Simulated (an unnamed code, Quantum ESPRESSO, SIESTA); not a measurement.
**Code comparison for the (100) slab of ZrO2 (cut from a parent of space group no. 225; 6 atoms in the cell)**

Self-consistent single point, at a second geometry (lattice scaled in the plane by 0.98). First geometry:

```
ZrO2
1.0
    3.51686     0.00000     0.00000
   -3.51686     3.51686     0.00000
    0.00000     0.00000    15.81760
O Zr
4 2
Cartesian
  0.00000   1.75843   6.00000
  1.75843   0.00000   6.00000
  1.75843   0.00000   8.54509
  0.00000   1.75843   8.54509
  0.00000   0.00000   9.81760
 -1.75843   1.75843   7.27251
```

Shared settings, as the unnamed code writes them: kpoints.mp_grid.grid = 11 11 1; scf.occupations.method = fermi_dirac; scf.occupations.width = 0.05 eV. Potentials and cutoffs stand in the table.

```tsv
code	model	ΔF from the first geometry (meV/atom)	largest force (eV/Å)	cutoff
unnamed code	PBE, default PAW files	18.7	5.601	default
Quantum ESPRESSO	PBE, PseudoDojo stringent norm-conserving (PBE) pseudopotentials	18.5	5.603	95 Ry
SIESTA	GGA PBE, numerical atomic orbitals DZP, PseudoDojo PBE standard norm-conserving potentials (rewritten from UPF to PSML)	18.2	5.714	grid 350 Ry
```

Size of the force on each atom (eV/Å): Sizes of forces hide their directions.

```
code                 O1     O2     O3     O4    Zr5    Zr6
----------------  -----  -----  -----  -----  -----  -----
unnamed           0.821  0.821  3.385  3.385  2.811  5.601
Quantum ESPRESSO  0.825  0.825  3.391  3.391  2.829  5.603
SIESTA            0.730  0.731  3.345  3.348  2.426  5.714
```

On the unnamed code's run: spin polarisation is off, though cut faces can carry moments; the slab shows no gap. The two faces of this cut differ, and no dipole correction was used.

The spread over the programs that give each value: ΔF from the first geometry within 0.5 meV/atom; largest force within 0.113 eV/Å.

SIESTA uses small atom-centred bases, whose incompleteness enters pressures, forces and empty levels differently from a plane-wave cutoff. In the force vectors, SIESTA (by 0.394) lies more than 0.08 eV/Å from the median of the plane-wave programs.

The starting cell comes from a database of computed structures (which also holds hypothetical and non-ambient phases and stackings), without a prior relaxation at this level. The slab is cut from that crystal, and its faces are unrelaxed. Its lattice was rescaled in the plane by a random factor within 2.5 % of one. For this run, on top of that: lattice scaled in the plane by 0.98.

Left out of this page: ABINIT (with a known weakness of the program); CP2K (unsound by tests on forces, stress, charge or solver warnings).

Keys are those of the unnamed code.
